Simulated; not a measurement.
The reference is CdGeAs₂ in the chalcopyrite structure (space group I-42d, No. 122).

```
CELL_PARAMETERS angstrom
     -2.97099     2.97099     5.65597
      2.97099    -2.97099     5.65597
      2.97099     2.97099    -5.65597
ATOMIC_POSITIONS crystal
  Cd 0.00000 0.00000 0.00000
  Cd 0.75000 0.25000 0.50000
  Ge 0.50000 0.50000 0.00000
  Ge 0.25000 0.75000 0.50000
  As 0.87500 0.84974 0.47474
  As 0.15026 0.62500 0.02526
  As 0.37500 0.40026 0.52526
  As 0.59974 0.12500 0.97474
```

Cartesian axes are those of the cell as printed.

Calculations: PBEsol (PAW, scalar-relativistic without spin-orbit coupling).

Modification: uniaxial strain ε_xx = −3.00 %, all other strain components held at zero, atoms relaxed at fixed cell.

**Question.** Predict the stress tensor and what it implies for the stiffness.

**Answer.** Stress of the strained cell less that of the base (GPa, compression positive):
```
   2.78    0.00    0.00
   0.00    1.60    0.00
   0.00    0.00    1.62
```

Then −Δσ_ii/ε with ε = -0.0300 gives secant stiffness values (nonlinear terms included at this strain): C11 ≈ 93 GPa, C12 ≈ 53 GPa and C13 ≈ 54 GPa.

As a check, the harmonic strain energy −½ V₀ Δσ:ε is 6.5 meV/atom; the computed energy rise is 6.4 meV/atom.

Stability against distortions was not tested.
